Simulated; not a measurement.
CH4 on monolayer 1H MoS2, one in a 3x3 cell, started at the site 'over Mo at depth 1.6 Å'

Host crystal: monolayer 1H MoS2, with a band gap (PBE, scalar-relativistic without spin-orbit coupling).

Calculation: PBE with D3(BJ) dispersion (plane waves to 420 eV, PAW).

Set-up: 32 atoms; mesh 2x2x1; 0.01 eV smearing; dipole correction on; 1 atoms held, the rest relaxed; no symmetry held; no spin, no spin-orbit, no U. At the end no host atom lies within bonding distance. In D3-corrected PBE it is, or lies within 0.03 eV of, the lowest of the starts that converged.

```json
{
  "adsorption energy against CH4(g)": "-0.15 eV",
  "change_of_the_step_from_the_bottom_to_the_top_vacuum_level_against_the_clean_slab": "-0.028 eV",
  "energy_released_by_relaxation": "1.41 eV",
  "height of the binding atom over the mean of the host atoms within 0.3 Å of the top one": "3.329 Å",
  "nearest_host_atoms_of_the_binding_atom": "S at 3.80 Å, S at 3.81 Å, S at 3.81 Å",
  "largest_move_of_a_host_atom": "0.01 Å",
  "cost": "about 6 core-minutes (a rough figure)"
}
```

A negative adsorption energy means that the adsorbate is more stable on the surface than in its reference.
